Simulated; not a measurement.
# By hand: energy of the reaction between neutral defects in SiC (4H, P6₃mc)

Subject: the energy of the reaction between neutral defects in SiC (4H, P6₃mc). Reaction: cell B + Mo (bcc) → cell A + V (bcc). The sign is products less reactants.

A: a supercell of 200 sites of SiC (4H, P6₃mc) with Mo on a Si site (4 C at 2.03–2.08 Å); spin state with PBE: net moment 2.0 μB a cell.

B: a supercell of 200 sites of SiC (4H, P6₃mc) with V on a Si site (4 C at 1.97–2.00 Å); an odd number of electrons; spin state with PBE: net moment 1.0 μB a cell.

The program with PAW potentials; structures come from PBE relaxations, nuclei static, no net charge. The program runs with its PAW set soft_1. Other levels take these structures. The lattices are those relaxed with PBE, so at other levels the solids can be strained, which adds to the spread. Larger cells are relaxed from a start prepared with the learned potential CHGNet, on a coarser mesh till forces fall under 0.03 eV/Å, which some starts already meet. A dispersion term (D3(BJ), or D4 for r2SCAN) was computed beside these levels and is taken off wherever the name lacks it. No search over spin orders was made beyond those shown.

Total energies of the cells in eV, at zero smearing width. They compare only within one column; the weights balance every element.

| cell | atoms | weight | r2SCAN | r2SCAN+D4 |
|---|---|---|---|---|
| A: SiC:Mo_Si | 200 | +1 | -93457.51308 | -93481.93252 |
| B: SiC:V_Si | 200 | −1 | -91408.64080 | -91432.96211 |
| V (bcc) | 1 | +1 | -2917.04848 | -2917.15702 |
| Mo (bcc) | 1 | −1 | -4967.62482 | -4967.82244 |

r2SCAN: (-93457.51308) − (-91408.64080) + (-2917.04848) − (-4967.62482) = 1.704 eV.

r2SCAN+D4: (-93481.93252) − (-91432.96211) + (-2917.15702) − (-4967.82244) = 1.695 eV.

What follows from the r2SCAN value: Per mole of the reaction as written, 1.704 eV × 96.485 = 164.4 kJ.
